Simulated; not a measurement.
DFT, PBE, plane waves, the program's default PAW files: BiTe, long cell, atoms displaced (from the phase in space group 225, mp-567362) (Te9Bi9), 18 atoms. Basis and mesh were picked for this test and aren't claimed converged.

| Item | Result |
|---|---|
| cell | 4.60, 4.60, 41.41 Å; 60, 60, 60° |
| distance to the nearest atom | 3.17 to 3.27 Å |
| task | single point |
| k mesh | 4×4×1 |
| hamiltonian.xc | pbe |
| kind of files | paw |
| scf.occupations.method | gaussian |
| scf.occupations.width | 0.05 eV |
| output.forces | true |
| binding of workers (--pin) | off |
| k-point pools (--kpoint-pools) | 1 |
| memory maximum (--max-ram) | 8GiB |
| accuracy | medium (default) |
| basis.precision | auto (default) |
| basis.xc_grid | 2 (default) |
| scf.eigensolver.kind | auto (default) |
| scf.convergence.dr2_threshold | 6.19799e-07 (default) |
| scf.lower_state_search | light (default) |
| k-points after symmetry | 10 |
| bands at the start | 158 |
| electrons | 279 |
| plane waves at Γ | 12143 |
| cutoff (eV) | 420 |
| FFT grid | 32×32×288 |
| symmetry operations | 1 |

Settings of this run: scf.mixing.algorithm = anderson, scf.mixing.preconditioner = auto, scf.mixing.ndim = 1, scf.algorithm = auto; 4 threads.

| iteration | dr2 (eV) | Hψ |
|---|---|---|
| 1 | 2.06e-1 | 5992 |
| 2 | 1.63e-2 | 2673 |
| 3 | 3.70e-3 | 2421 |
| 4 | 1.75e-3 | 2854 |
| 5 | 1.06e-3 | 2875 |
| 6 | 8.15e-4 | 2875 |
| 7 | 7.27e-4 | 2876 |
| 8 | 7.27e-4 | 2876 |
| 9 | 7.71e-4 | 2876 |
| 10 | 8.52e-4 | 2877 |
| 11 | 9.59e-4 | 2897 |
| 12 | 1.10e-3 | 2918 |
| 13 | 1.26e-3 | 3001 |
| 14 | 1.47e-3 | 3058 |
| … | … | … |
| 19 | 3.32e-3 | 3322 |
| 20 | 3.95e-3 | 3343 |
| 21 | 4.70e-3 | 3396 |
| 22 | 5.61e-3 | 3391 |
| 23 | 6.70e-3 | 3416 |
| 24 | 8.02e-3 | 3406 |
| 25 | 9.59e-3 | 3443 |
| 26 | 1.15e-2 | 3435 |
| … | … | … |
| 30 | 2.43e-2 | 5453 |
| 31 | 2.93e-2 | 6085 |
| 32 | 4.66e-2 | 14424 |
| 33 | 1.22e-2 | 6722 |
| 34 | 5.20e-5 | 4735 |
| 35 | 5.25e-7 | 6644 |
| 36 | 4.59e-8 | 4947 |
| 37 | 4.61e-8 | 5480 |

It converged after 37 SCF iterations. The residual passes the threshold 2 iterations ahead of the end: the program's stop has further conditions (on the energy's change, on-site and spin residuals, and checks that can put off the close).

Task: Which change of one setting makes this cycle converge in far fewer steps?

Result: One answer among several that fit: scf.mixing.ndim = not set (7 SCF iterations) or scf.mixing.ndim = 4 (7 SCF iterations) or scf.mixing.ndim = 16 (7 SCF iterations), all else kept. In that run the program took: scf.eigensolver.kind band_cg, --slots 4. The first change moves the result by: energy under 0.001 meV/atom, forces (largest component) 0.016 meV/Å. Counts are of single runs.

Keys are those of the program.
